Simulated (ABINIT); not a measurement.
## σyy against uniaxial strain in zinc-blende SiC (space group 216): C12 (ABINIT, PBEsol)

```
SiC
1.0
    0.00000     2.17876     2.17876
    2.14608     0.00000     2.17876
    2.14608     2.17876     0.00000
Si C
1 1
Direct
  0.00000   0.00000   0.00000
  0.75000   0.75000   0.75000
```

Method of the run: PBEsol, norm-conserving pseudopotentials (PseudoDojo nc-sr-04 PBEsol standard) (plane waves; ABINIT). Settings: pseudos = [Si.upf, C.upf]; ecut = 53 Ha; ixc = -116133; occopt = 3; tsmear = 0.00036749 Ha; ngkpt = 14 14 14; nshiftk = 1; shiftk = 0 0 0; potentials = PseudoDojo nc-sr-04 PBEsol standard; nband = 9; kptopt = 1; nstep = 50; toldfe = 1e-09 Ha. The cell above is the first row's. The rows stretch one cube axis (x) by the strain ε and hold the other two. Stress is positive in tension. In all rows fractional positions and the k mesh are held.

| ε (%) | σyy (GPa) |
|---|---|
| -1.5 | ? |
| -1.0 | -1.41 |
| -0.5 | -0.69 |
| 0.0 | 0.01 |
| 0.5 | 0.68 |
| 1.0 | 1.31 |
| 1.5 | 1.92 |
| 2.0 | 2.50 |

Fit σyy of the 7 rows that show it with a parabola. Least squares gives σyy = 0.009 + 1.3621·ε - 0.0586·ε². Residuals (row less fit): 0.002, -0.003, 0.001, 0.005, -0.002, 0.000, 0.001; standard error 0.003 (degrees of freedom: 4). The slope at ε = 0, 1.3621 GPa per cent, gives C12 ≈ 100 × 1.3621 = 136 GPa, for the static lattice.

Q: Estimate the missing σyy (ε = -1.5); what did the run itself give?

A: σyy = 0.009 + 1.3621 × (-1.5) - 0.0586 × (-1.5)² = -2.166 GPa. The calculation gives -2.17 GPa, which the fit meets to the printed digits. The row lies outside the fitted rows, so this is an extrapolation. From the scatter of the fitted rows alone, a prediction at this place has a standard error of 0.006 GPa, so the miss is 0.7 times that.

Carrying the step between the two nearest rows on in a straight line would have given -2.13, off by 0.04; series whose last step already gives the withheld value aren't shown. The reference cell has the volume at which an earlier scan in this program and functional put its minimum by a fit. This is the 3C polytype. The runs keep the symmetry of the cell, so they don't test it for distortions. The unstrained cell stands at a pressure of -0.01 GPa, and the constants belong to that pressure. By symmetry this strain leaves no force on the atoms; the largest in the rows is 0.000 eV/Å. Cutoffs and mesh are single choices, not tested for convergence of this quantity. Series with a scatter that would blur these digits, or in which a gap closes, are not shown. Strain series were run only where this level's volume lies within 10 % of a first guess from the measured size.
